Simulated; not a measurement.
Ta on the W site (Ta_W) (monolayer 1H WSe2 host)

Method: PBE, PAW (plane waves to 420 eV). Set-up: 48-site cell; 3×3×1 Γ-centred k-points; start: the W site; no spin–orbit coupling; not converged in cell size.

Neighbours after relaxation, in Å: of the Ta atom: Se 2.58, Se 2.58, Se 2.58, Se 2.58, Se 2.58, Se 2.58.

Formation energies E_f are those of the neutral cell. Chemical conditions: Se-rich (Δμ(W) = -1.68 eV, Δμ(Ta) = -2.46 eV, bounded by TaSe2 (P6_3/mmc); only phases computed here count, gases as isolated molecules at 0 K); W-rich (Δμ(W) = 0.00 eV, Δμ(Ta) = -0.78 eV, bounded by TaSe2 (P6_3/mmc); only phases computed here count, gases as isolated molecules at 0 K). Reference phases: Ta: bcc Ta, W: bcc W.

```json
[
 {"charge": "0†", "moment (μB)": "fractional", "largest move off a lattice site (Å)": "0.04", "E_f, Se-rich (eV)": "0.22", "E_f, W-rich (eV)": "0.22"}
]
```

† Not settled in this cell, so no level is given: charge 0: fractional moment, a level filled in part.

Starting moments that weren't kept: charge 0 began with 1 μB and ended with 0.3.

All states together cost about 4 core-hours (a rough figure).
